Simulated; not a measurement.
A periodic model of amorphous Hf36O70: The frame is taken from the quench, at a set temperature of 300 K (mean kinetic temperature of the stretch 338 K), run with the CHGNet potential and a short-range wall. O atoms were pushed apart under 1.9 Å during the dynamics, to hinder bonds among them. The volume is set by the preparation, not predicted. It is a model cell: composition and starting density were chosen by hand, and all elements were melted together. Formal charges leave 4 electrons over. Levels lie close to the Fermi energy in this frame, and no moments were tried. The stretch lasted under a few ps.

```xyz
106
Lattice="11.2098 0.0000 0.0000 0.0000 11.2098 0.0000 0.0000 0.0000 11.2098" Properties=species:S:1:pos:R:3 pbc="T T T"
Hf     0.7471     2.2993    10.0645
Hf     6.2485    10.4199     6.5912
Hf     8.7518     6.6606     0.6478
Hf    10.3781     1.6578     1.8838
Hf     5.4083    10.2154     3.2194
Hf     8.6870     3.5157    10.6833
Hf     0.0192     1.3719     5.1071
Hf     8.7019     3.6770     5.8932
Hf     8.0798     9.1269     9.1520
Hf     1.5304     7.0956     5.7090
Hf     5.6613     5.6966    10.1347
Hf     0.6863     5.0351     0.6022
Hf     7.5936     6.4598     7.1083
Hf     3.3741     5.5140     2.5125
Hf     0.9668     4.2332     4.1347
Hf     2.0875     7.9407    10.7922
Hf     2.6122    11.2006     1.0374
Hf     8.5063    10.7014     3.4028
Hf     4.6026     7.6512     6.9155
Hf     2.5047    10.4271     5.1360
Hf     6.3222     2.9071     8.2275
Hf     3.9735     1.9746     5.5691
Hf     0.4290    10.1031     7.8214
Hf     3.9858     2.6445    11.1894
Hf    10.4636     5.9972     8.6847
Hf    10.6846    10.1932    10.8206
Hf     5.2336     8.7444     0.2738
Hf     9.9210     7.0572     3.7336
Hf     6.5482     7.2902     3.8142
Hf     0.3694     9.6209     2.9313
Hf     2.4122     4.3725     7.4089
Hf     6.9349     0.6736     0.0136
Hf     3.7054    11.1237     8.9403
Hf     5.5464     4.4705     5.2720
Hf     6.3210     3.8412     2.2067
Hf     9.2162     0.8606     8.4628
O      5.0750     1.0719    10.2847
O      1.5639     3.0643     8.4810
O      4.3780    10.3000     1.3828
O      6.4963     9.7265    10.3050
O      8.4735     2.0209     0.8265
O      9.3870     1.2501     3.7207
O     10.0394     2.7664     9.2555
O      0.7532     9.1306     9.5862
O      4.3528    11.2030     4.9068
O      1.1048     9.1656     0.9119
O      5.1553     1.1811     7.3043
O      4.8673     3.8574     9.5773
O      0.6925     7.9137     3.7577
O     10.5974     3.2664     5.5102
O      1.6478     4.3751     2.2883
O      3.4921     9.6840    10.3309
O      2.0293     3.7026    10.9360
O      0.7588     5.6056     7.2875
O      8.1050     7.3001     2.5655
O      2.9504     8.5844     5.7594
O      9.9685    10.7446     1.8083
O      0.4651     8.3721     6.7423
O      9.5265     9.1068     3.7153
O      2.6687     5.8480     4.2528
O      9.7452     9.9916     8.4229
O      6.0137     2.2022     1.1428
O      7.4799    10.9440     8.0065
O      8.8148    11.0102    10.4365
O      0.0826     0.4592     9.2828
O      4.6944     4.3810     1.0822
O      7.0424    10.9904     4.7584
O      8.3577     6.6964     5.2131
O      5.8204     6.6098     8.3566
O      2.5734     1.1037    10.2588
O     11.0994     5.8087     4.8318
O      9.2019     5.0570     7.2390
O      7.2955     4.5692     9.4940
O     10.6002     0.5375     6.8373
O      0.4397    10.5807     4.6993
O      5.8430     8.8230     4.9409
O      9.6633     5.3641    10.5162
O      5.5049     8.3144     2.4153
O     10.7707     3.1887     0.5476
O      3.1975     1.7319     1.5258
O      7.7164     4.7600     1.0843
O     10.4795     6.1100     1.8982
O      9.3905     8.4003    11.0209
O      0.4942     2.3780     3.2784
O      6.8074     4.4679     6.8207
O      0.6204     0.6123     0.6827
O      8.0067     2.2520     7.0353
O      6.9083    10.8432     2.0263
O      7.5898     2.0442     9.6051
O      2.3948    10.7463     7.3875
O      2.0899     1.2405     5.2695
O      6.7400     7.1369    11.1564
O      4.4628     3.6819     6.8449
O      5.3803     5.5808     3.2584
O      4.7728     2.8817     4.0800
O      3.1469     6.2607     6.8763
O      4.0996     7.1709    10.7311
O      4.6856     9.6347     7.5497
O      2.2592     3.6675     5.5205
O      7.2839     3.8666     4.2179
O      5.8081     6.4319     5.6596
O      2.2611    10.3742     2.9844
O      2.2896     6.6083     1.2233
O      7.1043     8.5859     7.1957
O      0.8340     6.3064    10.2547
O      8.8868     7.3274     8.5100
```

Level of theory: PBE, scalar-relativistic without spin-orbit coupling (plane waves to 420 eV, PAW). Sampling: the zone centre alone; Fermi-Dirac width 0.02 eV; no spin polarisation. One k-point is coarse where levels lie close to the Fermi energy, as here: forces can move by some tenths of an eV/Å on a denser mesh.

Problem. What static pressure (without the ions' kinetic part) does the frame have on this sampling and cutoff?

Solution. -0.22 GPa

Problem. Give the forces on the atoms.

Solution. 
```tsv
atom	Fx	Fy	Fz
Hf1	-0.18	-0.25	0.57
Hf2	0.28	0.08	-1.94
Hf3	-0.72	0.89	1.14
Hf4	0.20	-0.37	0.07
Hf5	1.10	-0.79	1.87
Hf6	0.18	-0.24	-0.40
Hf7	0.20	-0.53	-0.45
Hf8	-0.69	0.32	-0.89
Hf9	-0.08	0.26	-0.87
Hf10	-0.76	-0.97	0.33
Hf11	-0.22	0.01	-0.26
Hf12	0.00	-0.07	0.31
Hf13	0.30	0.83	-0.27
Hf14	-0.24	0.56	-2.11
Hf15	-0.59	0.07	0.98
Hf16	-0.03	-0.96	0.18
Hf17	-0.31	-0.46	-0.16
Hf18	-2.13	0.48	-0.64
Hf19	0.35	1.10	-0.59
Hf20	-0.57	0.10	-0.26
Hf21	-1.00	0.66	-0.25
Hf22	-1.40	-0.61	1.23
Hf23	1.09	-0.67	-1.81
Hf24	0.27	0.82	-0.19
Hf25	0.93	-0.20	-1.06
Hf26	-0.04	-0.24	1.25
Hf27	-0.27	-1.05	0.55
Hf28	-0.47	-0.33	0.08
Hf29	0.00	0.23	1.22
Hf30	-0.68	0.27	-1.40
Hf31	0.45	0.39	-1.20
Hf32	0.13	0.45	0.63
Hf33	1.01	0.01	-0.88
Hf34	-0.20	0.08	-1.63
Hf35	0.77	-0.24	0.70
Hf36	-0.03	1.14	-0.37
O37	0.46	-0.70	-0.85
O38	-0.07	-0.71	-0.51
O39	0.81	-0.09	0.10
O40	-0.41	0.93	0.84
O41	0.95	-1.06	0.86
O42	0.86	0.32	0.77
O43	-0.27	-0.60	0.18
O44	0.48	-0.48	0.18
O45	0.75	-0.05	-0.37
O46	-0.45	0.63	-0.06
O47	-0.16	-0.05	0.33
O48	-0.48	-0.59	-0.19
O49	-0.04	-0.44	0.60
O50	0.06	-0.31	-0.16
O51	1.05	0.34	-0.08
O52	-0.50	-0.35	0.21
O53	0.97	-0.11	0.50
O54	0.05	0.19	0.87
O55	1.01	-1.02	-0.83
O56	0.80	-0.89	-0.47
O57	0.35	-0.22	-0.33
O58	-0.55	0.77	0.57
O59	1.33	-1.34	0.77
O60	-0.75	0.30	0.47
O61	-0.86	-1.15	0.61
O62	-0.63	-0.17	-0.43
O63	0.99	0.48	1.07
O64	-0.59	0.59	-0.30
O65	-0.58	-0.26	1.09
O66	-0.79	0.72	-0.14
O67	0.17	0.49	-0.09
O68	0.00	0.32	-1.00
O69	-0.81	0.10	0.05
O70	0.47	-0.19	-0.76
O71	0.17	-0.05	-0.48
O72	0.75	0.80	1.07
O73	-0.19	-0.06	-0.06
O74	-0.69	0.57	0.26
O75	-0.16	0.01	0.53
O76	-1.17	0.33	0.09
O77	0.60	0.22	-0.19
O78	-0.60	-0.06	-1.47
O79	-0.13	0.92	-0.22
O80	0.19	-0.17	0.79
O81	-0.17	-0.48	0.01
O82	-0.90	0.41	-0.04
O83	0.06	0.54	-0.65
O84	-0.73	-0.40	-0.35
O85	0.96	-0.40	0.70
O86	-0.88	0.69	-0.34
O87	0.76	-0.76	0.54
O88	1.00	0.58	-1.16
O89	-0.72	-1.10	0.32
O90	-0.90	0.59	0.46
O91	-0.25	-0.05	0.41
O92	0.47	-0.01	0.18
O93	-0.34	-0.50	-0.06
O94	0.30	-0.33	0.15
O95	0.46	0.86	-0.52
O96	0.69	0.69	0.42
O97	0.59	0.31	-0.33
O98	-0.59	-0.43	1.29
O99	0.14	-0.26	0.79
O100	0.38	0.11	0.36
O101	-0.52	0.98	0.80
O102	0.60	0.34	0.13
O103	-0.48	-0.06	-0.20
O104	0.15	-0.50	0.84
O105	0.29	1.42	-1.30
O106	0.62	-0.98	0.26
```
(forces in eV/Å)
